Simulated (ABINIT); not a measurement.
**One base run on Nb₂C (P-3m1, 3 atoms in the cell) and variants with one or two settings moved**

```xyz
3
Lattice="3.1015 0.0000 0.0000 -1.5507 2.6859 0.0000 0.0000 0.0000 4.9212" Properties=species:S:1:pos:R:3 pbc="T T T"
Nb     1.5507     0.8953     3.6842
Nb     0.0000     1.7906     1.2369
C      0.0000     0.0000     0.0000
```

Base run A: PBEsol, norm-conserving pseudopotentials (PseudoDojo nc-sr-04 PBEsol standard) in ABINIT 10.0.3, self-consistent single point.

Its settings: pseudos = [Nb.upf, C.upf]; ecut = 41 Ha; ixc = -116133; occopt = 6; tsmear = 0.00367493 Ha; ngkpt = 10 10 6; nshiftk = 1; shiftk = 0 0 0; potentials = PseudoDojo nc-sr-04 PBEsol standard; nband = 21; kptopt = 1; nstep = 100; toldfe = 1e-09 Ha.

The starting cell comes from a database of computed structures (which also holds hypothetical and non-ambient phases and stackings), without a prior relaxation at this level. Its lattice was rescaled by a random factor within 2.5 % of one. Spin polarisation is off.

ΔF is the free energy per atom less that of run A. A dash stands where there is no value to compare (another energy zero or no entropy term, no result, no spin, no clean gap, or a mesh too coarse for one). Total energies depend on the potentials, the functional and any Hubbard or dispersion term, so they are compared only between runs that share all of them.

Runs:
- B: ecut: 41 Ha → 33 Ha
- C: nband: 21 → 19
- D: boxcutmin: default → 2.8284
- E: occopt: 6 → 7; tsmear: 0.00367493 Ha → 0.0110248 Ha
- F: ixc: -116133 → 15; potentials: PseudoDojo nc-sr-04 PBEsol standard → PseudoDojo nc-sr-05 PBE standard [RPBE]
- G: toldfe: 1e-09 Ha → 3.7e-05 Ha
- H: iscf: default → 17
- I: nline: default → 8
- J: toldfe: 1e-09 Ha → default; tolvrs: default → 1e-09

```
run  ΔF (meV/atom)  pressure (GPa)  largest force (eV/Å)
---  -------------  --------------  --------------------
A             0.00            2.65                 0.083
B             27.3           -0.19                 0.083
C             0.00            2.65                 0.083
D             0.00            2.65                 0.083
E            -10.6            2.49                 0.097
F                –           12.00                 0.115
G             0.00            2.65                 0.083
H             0.00            2.65                 0.083
I             0.00            2.65                 0.083
J             0.00            2.65                 0.083
```

Run B against A: The free energy rises by 27.3 meV/atom, the pressure goes from 2.65 to -0.19 GPa and the largest force stays at 0.083 eV/Å.

Run E against A: The free energy drops by 10.6 meV/atom, the pressure goes from 2.65 to 2.49 GPa and the largest force goes from 0.083 to 0.097 eV/Å.
